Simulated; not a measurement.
# MoSe2: element substitutions

Consider MoSe$_{2}$ in the 2H-MoS2 type structure (space group P6_3/mmc, No. 194; a = 3.228 Å, c = 12.346 Å; layered, stacked along the Cartesian z axis).

Each row replaces one element on all its sites; cell and atoms are relaxed.

All numbers come from PBEsol-D3(BJ)/PAW, spin-orbit coupling left out, earlier PAW set.

```csv
case,band gap,c/a ratio,volume per atom
base,0.54 eV,3.825,18.56 Å³
Mo → B,zero,3.258,15.07 Å³
Se → S,0.52 eV,…,…
Se → Ge,zero,5.198,16.42 Å³
```

Question: Some entries are withheld; estimate them.

Answer: 
- Se → S, c/a ratio: 3.766
- Se → S, volume per atom: 16.34 Å³

Stability against distortions was not tested. As relaxed here, BSe2 and MoGe2 are hypothetical phases, not in the database extracts checked. All final runs are without spin polarisation. MoGe2 changed shape or symmetry markedly on relaxing and may have left the parent's structure type.
